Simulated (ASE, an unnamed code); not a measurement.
LaB6 (CaB6 type), cell La8B48, started from the crystal [in the CHGNet run: it stayed crystalline; mean temperature 2260 K (target 2240 K); density 4.41 g/cm³, volume +7 % from the start crystal's], 2240 K. 6 frames were taken from MD with ASE with the machine-learned potential CHGNet 0.3.0 and computed both with PBE run with the unnamed code and with the machine-learned potential CHGNet 0.3.0.

```json
{
  "plane_wave_cutoff": "420 eV",
  "k-points": "one point, (1/4, 1/4, 1/4)",
  "Fermi-Dirac width": "0.193 eV",
  "spin": "not polarised; no spin-orbit coupling"
}
```

The cell was prepared with CHGNet: settle: 800 steps of 1.0 fs, 2240 K, Langevin with a Berendsen-type barostat every 10 steps; hold: 300 steps, 2240 K, NVT (Langevin) at the mean cell. The single k-point off the zone centre breaks the cell's symmetry and adds a spurious shear stress. A crystal that survives a few picoseconds in a small periodic cell needn't be the stable phase at this temperature. On the run's last frame a denser k-mesh moved the forces by 0.068 eV/Å rms, the static pressure by 0.03 GPa and the free energy by 1 meV/atom, which is about how far such values are converged.

Question: Is the potential accurate for this state? Give its errors.

Answer: 
```
Property                                                Result
--------------------------------------  ----------------------
rms force component in DFT                           2.03 eV/Å
rms force difference, CHGNet less DFT               0.507 eV/Å
relative force difference                                 25 %
slope of CHGNet against DFT forces                        0.85
rms difference of relative energies              18.3 meV/atom
spread of DFT energies over the frames           55.4 meV/atom
static pressure, CHGNet less DFT                     -1.80 GPa
force difference by element             B 0.531, La 0.331 eV/Å
```
Forces are off by 25 % of their rms size. The potential was trained on another code's PBE and PBE+U relaxation paths of database crystals (MPtrj), so part of the difference is that of settings: a denser k-mesh moves the DFT forces of one frame by 0.068 eV/Å rms and its pressure by 0.03 GPa.
